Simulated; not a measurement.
# (CsSnBr3)4/(CsCaBr3)6 cubic perovskite (001) superlattice on CsSnBr3 (CsSnBr3 and CsCaBr3 held in this type, which need not be the stable form; untilted and non-polar, as the cell's symmetry holds it, where a distortion can lie lower)

A (001) superlattice of 4 unit cells of CsSnBr3 and 6 of CsCaBr3 (both in the cubic perovskite type), in-plane lattice that of CsSnBr3; the cell holds Cs10Br30Sn4Ca6 (CsSnBr3 and CsCaBr3 held in this type, which need not be the stable form; untilted and non-polar, as the cell's symmetry holds it, where a distortion can lie lower). Offsets are the edge of CsCaBr3 less that of CsSnBr3.

Methods: PBE (plane waves to 420 eV, PAW); HSE06 (plane waves to 420 eV, PAW). Geometries and values that name no level are of the first. Scalar-relativistic, without spin–orbit coupling. Its k-point mesh 5×5×1, Fermi–Dirac width 0.01 eV. HSE06 ran on meshes of its own (4×4×4); its edges and gaps are taken over the mesh and over extra points off it, mostly where PBE has its edges.

```
Property                                                                                   Result
--------------------------------------------------------------------------  ---------------------
period                                                                                    57.94 Å
in-plane lattice vector                                                                   5.890 Å
strain of bulk CsCaBr3 held on this lattice, in plane and along the normal  +2.08 %, then -0.89 %
PBE gap of the superlattice over the mesh and listed points off it                        0.89 eV
valence offset, CsCaBr3 less CsSnBr3 (PBE)                                               -2.15 eV
valence offset, CsCaBr3 less CsSnBr3 (HSE06 edges on the PBE line-up)                    -2.71 eV
```

```xyz
50
Lattice="5.8900 0.0000 0.0000 0.0000 5.8900 0.0000 0.0000 0.0000 57.9445" Properties=species:S:1:pos:R:3 pbc="T T T"
Cs     0.0000     0.0000     0.0248
Br     2.9450     2.9450     0.0242
Sn     2.9450     2.9450     2.9985
Br     2.9450     0.0000     2.9851
Br     0.0000     2.9450     2.9851
Cs     0.0000     0.0000     5.9329
Br     2.9450     2.9450     5.9377
Sn     2.9450     2.9450     8.8877
Br     2.9450     0.0000     8.8851
Br     0.0000     2.9450     8.8851
Cs     0.0000     0.0000    11.8348
Br     2.9450     2.9450    11.8348
Sn     2.9450     2.9450    14.7820
Br     2.9450     0.0000    14.7846
Br     0.0000     2.9450    14.7846
Cs     0.0000     0.0000    17.7368
Br     2.9450     2.9450    17.7320
Sn     2.9450     2.9450    20.6711
Br     2.9450     0.0000    20.6845
Br     0.0000     2.9450    20.6845
Cs     0.0000     0.0000    23.6449
Br     2.9450     2.9450    23.6455
Ca     2.9450     2.9450    26.5098
Br     2.9450     0.0000    26.5069
Br     0.0000     2.9450    26.5069
Cs     0.0000     0.0000    29.3699
Br     2.9450     2.9450    29.3694
Ca     2.9450     2.9450    32.2296
Br     2.9450     0.0000    32.2298
Br     0.0000     2.9450    32.2298
Cs     0.0000     0.0000    35.0891
Br     2.9450     2.9450    35.0888
Ca     2.9450     2.9450    37.9480
Br     2.9450     0.0000    37.9481
Br     0.0000     2.9450    37.9481
Cs     0.0000     0.0000    40.8071
Br     2.9450     2.9450    40.8071
Ca     2.9450     2.9450    43.6662
Br     2.9450     0.0000    43.6660
Br     0.0000     2.9450    43.6660
Cs     0.0000     0.0000    46.5251
Br     2.9450     2.9450    46.5254
Ca     2.9450     2.9450    49.3846
Br     2.9450     0.0000    49.3843
Br     0.0000     2.9450    49.3843
Cs     0.0000     0.0000    52.2443
Br     2.9450     2.9450    52.2448
Ca     2.9450     2.9450    55.1044
Br     2.9450     0.0000    55.1073
Br     0.0000     2.9450    55.1073
```
